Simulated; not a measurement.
ZrO2 (model structure, started from the polar ZrO2 type, Pca2₁, No. 29, 12 atoms in the cell) was calculated with r²SCAN+rVV10 (plane waves, PAW).

Numerical settings: plane-wave cutoff 560 eV, 6×8×8 k mesh (along the axes of the cell as run), Fermi–Dirac smearing 0.01 eV, scalar-relativistic PAW data made under PBE.

Cell (relaxed at this level):

ZrO$_{2}$ has the orthorhombic space group Pca2₁ (No. 29), Pearson symbol oP12. Cell: a = 5.2720 Å, b = 5.0606 Å, c = 5.0833 Å, α = β = γ = 90.00°. Zr on 4a is coordinated by 7 O at 2.035–2.255 Å. O1 on 4a sees 1 Zr at 2.035 Å and 2 Zr at 2.153–2.161 Å (trigonal planar). O2 on 4a is surrounded by 4 Zr at 2.126–2.255 Å. (Neighbours: up to the widest gap in distance over summed covalent radii, below 1.35, at either atom; cation-cation and far metal-metal contacts left out.)

Problem. Predict the band gap, smallest direct gap on the k points sampled and direct gap at Γ.

Solution. 
- band gap: 4.40 eV
- smallest direct gap on the k points sampled: 4.51 eV
- direct gap at Γ: 4.94 eV

Spin–orbit coupling is not included.

Static lattice: no zero-point or thermal effects.

Cost on a shared machine: around 4 core-minutes (rough).

A model structure was made by putting elements into a prototype or built by hand; here it ended with the formula and space group of a phase in our tables.
